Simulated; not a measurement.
Consider this model of amorphous Ta₂₄B₈O₁₆.

```
Ta3BO2
1.0
    8.59463     0.38148    -0.09258
    0.38148     8.23262     0.13278
   -0.09258     0.13278     8.72194
Ta B O
24 8 16
Direct
  0.82619   0.51154   0.53165
  0.48101   0.52861   0.53919
  0.24425   0.06745   0.18104
  0.18210   0.46971   0.65798
  0.35150   0.78603   0.77739
  0.71068   0.60643   0.82552
  0.07410   0.19285   0.47763
  0.60559   0.85208   0.54776
  0.12792   0.62081   0.97780
  0.43258   0.42538   0.87287
  0.21573   0.14507   0.83090
  0.58292   0.00661   0.21190
  0.30659   0.83605   0.41507
  0.00796   0.90311   0.66883
  0.97048   0.88268   0.33456
  0.71888   0.20157   0.48545
  0.47042   0.36226   0.21826
  0.96348   0.96353   0.01414
  0.14063   0.55112   0.34027
  0.89286   0.26461   0.78316
  0.42656   0.72475   0.10986
  0.39032   0.19790   0.51840
  0.98875   0.33497   0.13335
  0.58967   0.09608   0.82015
  0.16568   0.79907   0.16613
  0.24528   0.99530   0.61498
  0.22758   0.30356   0.28841
  0.24535   0.33473   0.06554
  0.22446   0.88674   0.98740
  0.41707   0.18394   0.01687
  0.41122   0.97386   0.98646
  0.63901   0.36219   0.70023
  0.38081   0.58461   0.32095
  0.82318   0.72928   0.63305
  0.79308   0.89558   0.14933
  0.12917   0.68961   0.74040
  0.74761   0.96261   0.40861
  0.67198   0.22304   0.24165
  0.59458   0.84217   0.77485
  0.98803   0.10717   0.22039
  0.77966   0.13033   0.94791
  0.80043   0.05065   0.68208
  0.91696   0.65001   0.35871
  0.88150   0.34796   0.36457
  0.55059   0.78962   0.30933
  0.91160   0.77155   0.90104
  0.57905   0.52301   0.05528
  0.88301   0.45554   0.95418
```

Computed with PBE, scalar-relativistic without spin-orbit coupling (plane waves to 420 eV, PAW). Neutral PBE cell, which sets geometry, pressure and energy: sampling: a 2×2×2 Γ-centred mesh; Fermi-Dirac width 0.1 eV; no spin polarisation. The usual formal charges leave 112 electrons over, so the level spacing at the Fermi energy parts defect or band states and needn't be the band gap.

Preparation: random packing, a CHGNet melt and quench, and a DFT relaxation. O atoms were pushed apart under 1.9 Å during the dynamics, to hinder bonds among them. The hot cell started wider than the set density and was brought back towards it in steps. It is the lowest in DFT energy of 2 quenches. It is a model cell: composition and starting density were chosen by hand, and all elements were melted together. No dispersion term was used. Its density started from a set value of 13.76 and ended at 12.64 g/cm³. The simulated quench (nominally 450 K/ps over its main leg) is rapid and tends to freeze in more defects than a deposited or slowly cooled glass has. A cell of this size samples the disorder only roughly. Volume and shape were free in the relaxation.

Give the pressure and the spacing of the highest filled and lowest empty levels.


```yaml
Pressure on a 2×2×2 Γ-centred mesh: 0.05 GPa
Largest force and stress component on that mesh (the relaxation ran on one k-point at (1/4, 1/4, 1/4)): 0.39 eV/Å and 0.5 GPa
Level spacing at the Fermi energy on a 2×2×2 Γ-centred mesh (PBE): within the smearing (under twice its width)
```

Bonds are counted up to Ta-Ta 3.12 Å, Ta-B 2.49 Å, Ta-O 2.76 Å, B-B 1.97 Å, B-O 1.80 Å, O-O 1.58 Å. Two cations that share two anions don't count as bonded, nor two that share one unless they lie closer than Ta-Ta 3.04 Å, Ta-B 2.42 Å, B-B 1.80 Å.
